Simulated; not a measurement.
# Effect of strain tensor (xx, yy, zz, yz, xz, xy) = (−1.97, −1.53, −1.02, −0.16, +1.19, −0.88) % on ZnSe

The parent structure is ZnSe in the zinc blende structure (space group F-43m, No. 216; a = 5.6337 Å). Axes: x, y, z lie along the cube axes.

Modification: strain tensor (xx, yy, zz, yz, xz, xy) = (−1.97, −1.53, −1.02, −0.16, +1.19, −0.88) %, atoms relaxed at fixed cell.

Method: PBEsol (PAW; 420 eV plane waves; no spin-orbit coupling), earlier PAW set. Settings: 10×10×10 k-points, 0.05 eV Fermi–Dirac smearing.

```tsv
quantity	base	changed	shift
space group	F-43m (No. 216)	P1 (No. 1)	–
shortest interatomic distance	2.439 Å	2.397 Å	-0.042 Å
energy relative to the base (free energy F)	0 meV/atom	+12 meV/atom	+12 meV/atom
pressure (mean of the normal stresses, compression positive)	0.0 kbar	32.9 kbar	+32.9 kbar
band gap	1.23 eV	1.31 eV	+0.073 eV
gap character	direct at Γ	direct at Γ	–
electron mass (principal values)	0.091 mₑ (at Γ)	0.096, 0.10, 0.10 mₑ (at Γ)	–
hole mass (principal values)	–	0.091, 0.78, 1.5 mₑ (at Γ)	–
valence-band top at Γ (three highest levels, from the VBM)	0.00, 0.00, 0.00 eV	0.00, -0.09, -0.21 eV	–
valley order (the lowest conduction-band minima on the path, energy above the VBM, named in the base's zone)	Γ 1.23 eV; L along ⟨111⟩ 2.48 eV	Γ 1.31 eV; L along [11-1] 2.29 eV; L along [1-1-1] 2.41 eV; L along [111] 2.46 eV	–
largest internal atomic displacement	–	0.017 Å	–
stress (xx, yy, zz, yz, xz, xy; compression positive)	–	(3.46, 3.29, 3.12, 0.15, -0.97, 0.73) GPa	–
```

Final structure:

```
CELL_PARAMETERS angstrom
      0.00873     2.76925     2.78362
      2.79475    -0.02915     2.82151
      2.73672     2.74911     0.02887
ATOMIC_POSITIONS crystal
  Se 0.75089 0.74559 0.75392
  Zn 0.99911 0.00441 0.99608
```

Cost of the whole job for the changed cell (relaxation, final SCF and bands): very roughly 120 core-seconds.

Effective masses come from finite differences of ±0.01 Å⁻¹. One number stands for values within 4 % of each other. No phonon test of stability was made. Labels are those of the standard path for the cell's own space group.
